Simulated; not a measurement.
An input (PBE, PAW, cutoff 420 eV, spin-orbit coupling left out):

Input:
```yaml
crystal:
  lattice:
    - [2.6114912369, 1.5077451686, 4.5983391716]
    - [-2.6114912369, 1.5077451686, 4.5983391716]
    - [0, -3.0154903372, 4.5983391716]
  atoms:
    - { symbol: Li, position: [0.75, 0.75, 0.75] }
    - { symbol: Li, position: [0.25, 0.25, 0.25] }
    - { symbol: Nb, position: [0, 0, 0] }
    - { symbol: Nb, position: [0.5, 0.5, 0.5] }
    - { symbol: O, position: [0.6303690083, 0.8696309917, 0.25] }
    - { symbol: O, position: [0.3696309917, 0.1303690083, 0.75] }
    - { symbol: O, position: [0.25, 0.6303690083, 0.8696309917] }
    - { symbol: O, position: [0.75, 0.3696309917, 0.1303690083] }
    - { symbol: O, position: [0.8696309917, 0.25, 0.6303690083] }
    - { symbol: O, position: [0.1303690083, 0.75, 0.3696309917] }
basis: { ecutwfc: 420, ecutrho_ratio: 4, xc_grid: 2, fft_grid_basis: typed }
kpoints: { mp_grid: { grid: [8, 8, 8] } }
hamiltonian:
  xc: pbe
  dispersion: none
  pseudopotentials: { kind: paw }
scf: { occupations: { method: fermi_dirac, width: 0.05 }, convergence: { dr2_threshold: 0.000000001 } }
output: { forces: true, stress: true }
checkpoint: { write: state.ck, write_every: 1000 }
```

Task: Which symmetry and how many k-points will the program report, and about how many plane waves at Γ?

Result: Space group R-3c (ITA 167) with 12 operations, k-points 65 of 512, and 2133 plane waves at Γ.

No phonon test of stability was made. The cell is LiNbO$_{3}$ (space group R-3c, No. 167).
